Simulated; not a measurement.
## Cd: element substitutions

The parent structure is Cd in the hcp (Mg type) structure (space group P6_3/mmc, No. 194; a = 2.946 Å, c = 5.603 Å).

Each row replaces one element on all its sites; cell and atoms are relaxed.

Level of theory: Kohn–Sham DFT with the PBEsol functional, run with PAW and 420 eV plane waves, no spin-orbit coupling.

```tsv
variant	c/a ratio	density
base	1.902	8.87 g/cm³
Cd → Cu	1.650	(withheld)
Cd → Al	(withheld)	(withheld)
Cd → Hg	1.324	(withheld)
```

Q: Complete the table.

A: 
- Cd → Cu, density: 9.32 g/cm³
- Cd → Al, c/a ratio: 1.667
- Cd → Al, density: 2.75 g/cm³
- Cd → Hg, density: 13.87 g/cm³

Swap products start from the parent's structure and symmetry; they can be hypothetical, and stability was not tested. No spin polarisation for Cu.
